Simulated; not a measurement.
Functionals compared on F on the 1x1 (100) surface of rock-salt TiC (cut with top plane C + Ti), one in a 2x2 cell, started at the site 'top Ti', in the program (plane waves, PAW). The structure was relaxed with PBE; the other rows are single points on it, each with its references at the same level. Cutoff 420 eV (500 eV for r2SCAN).

Host crystal: rock-salt TiC, a metal or without a clear band gap (PBE).

Slab: 33 atoms, 6.6 Å thick at the start under the adsorbate (thin: gaps and levels are the slab's own); k 5x5x1, smearing 0.1 eV, dipole-corrected; 16 atoms held, the rest relaxed; symmetry of the start imposed; no spin, no spin-orbit, no U, no dispersion correction. At the end it is bonded to Ti. In PBE it is, or lies within 0.03 eV of, the lowest of the starts that converged. These notes are the PBE run's. Adsorption energies are against ½ F2(g). A negative adsorption energy means that the adsorbate is more stable on the surface than in its reference.

| functional | adsorption energy (eV) | work function of the top face (eV) | change of the work function (eV) | rough cost of the single point |
|---|---|---|---|---|
| PBE | -2.83 | 6.13 | 1.68 | – |
| RPBE | -2.74 | 5.99 | 1.70 | roughly 60 core-seconds |
| r2SCAN | [?] | [?] | [?] | very roughly 100 core-seconds |

Q: Complete the blanks.

A: 
- r2SCAN, adsorption energy (eV): -3.08
- r2SCAN, work function of the top face (eV): 6.28
- r2SCAN, change of the work function (eV): 1.77

The program is a quantum-chemistry and plane-wave code.
